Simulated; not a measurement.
Here is the system:

```
Ir
1.0
    0.00000     1.94607     1.94607
    1.94607     0.00000     1.94607
    1.94607     1.94607     0.00000
Ir
1
Direct
  0.00000   0.00000   0.00000
```

A single point; the cell was relaxed with PBE without spin-orbit coupling, then stretched evenly by a linear strain of 0.0055.

All numbers come from PBE, PAW, 420 eV (noncollinear with spin-orbit coupling). Γ-centred 21×21×21 mesh, Fermi–Dirac width 0.05 eV.

Estimate the pressure.

-4.7 GPa.

What is the computed band gap?

Zero.

The other levels were not relaxed again; they use the same geometry. Relaxations keep the symmetry of their start, so a distortion to a lower symmetry or another phase is not found.
